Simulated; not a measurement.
Base system: ZnSe in the rock salt structure (space group Fm-3m, No. 225; a = 5.2711 Å; a hypothetical phase, not in the database extracts checked; relaxed with 0.1 eV smearing). Axes: x, y, z lie along the cube axes.

Calculations: PBEsol, scalar-relativistic without spin-orbit coupling.

Strains are applied to the cell and any free atomic positions relax.

One change was made to it. Results:

| quantity | base | after |
|---|---|---|
| energy relative to the base (free energy F) | 0 meV/atom | +3.5 meV/atom |
| pressure (mean of the normal stresses, compression positive) | 0.0 GPa | 1.6 GPa |

Which of these changes matches the shifts?
A) tensor shear ε_xz = +2.91 %
B) strain tensor (xx, yy, zz, yz, xz, xy) = (+0.31, −1.82, +2.70, −0.17, −0.32, −1.04) %
C) tensor shear ε_yz = −1.70 %
D) strain tensor (xx, yy, zz, yz, xz, xy) = (−2.04, −0.06, +0.39, −0.39, +0.19, +0.27) %

D, strain tensor (xx, yy, zz, yz, xz, xy) = (−2.04, −0.06, +0.39, −0.39, +0.19, +0.27) %. For comparison, the pressure in the other runs: tensor shear ε_yz = −1.70 % gives 0.0 GPa; strain tensor (xx, yy, zz, yz, xz, xy) = (+0.31, −1.82, +2.70, −0.17, −0.32, −1.04) % gives -0.7 GPa; tensor shear ε_xz = +2.91 % gives 0.1 GPa.

Whether these cells are dynamically stable was not tested. The base started in Pnma and relaxed to Fm-3m at this level. The final runs are not spin-polarised.
